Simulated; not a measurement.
Reference: Ag (P6_3/mmc), PBEsol, rigid bands (plane waves, PAW, scalar-relativistic); axes and stresses refer to this cell.

```
Ag
1.0
    2.87430     0.00000     0.00000
   -1.43715     2.48921     0.00000
    0.00000     0.00000     9.33051
Ag
4
Cartesian
  0.00000   0.00000   0.00000
  0.00000   0.00000   4.66525
  0.00000   1.65948   2.33263
  1.43715   0.82974   6.99788
```

* **Drude plasma energy**: 9.0 eV
* **root-mean-square Fermi velocity**: 13.7 ×10⁵ m/s
* **density of states at the Fermi level per atom**: 0.27 states/eV

Task: Change: functional r2SCAN on the same cell. What happens to Drude plasma energy, root-mean-square Fermi velocity, density of states at the Fermi level per atom?

Result: Drude plasma energy goes to 9.3 eV, a move of 3 % that is no larger than the two runs' mesh errors together; root-mean-square Fermi velocity goes to 14.6 ×10⁵ m/s, a move of 6 % that is no larger than the two runs' mesh errors together; density of states at the Fermi level per atom goes to 0.26 states/eV, a move of 5 % that is no larger than the two runs' mesh errors together.

Metals at this level; values at 300 K, both spins, means over directions. As a rough test of the mesh, the Fermi surface's area from every second k point differs by up to 4 %. Spin-orbit coupling is left out unless a row names it. 

Ag (P6_3/mmc) is not the form stable at room temperature and pressure; it is a metastable, high-pressure, high- or low-temperature or hypothetical form.
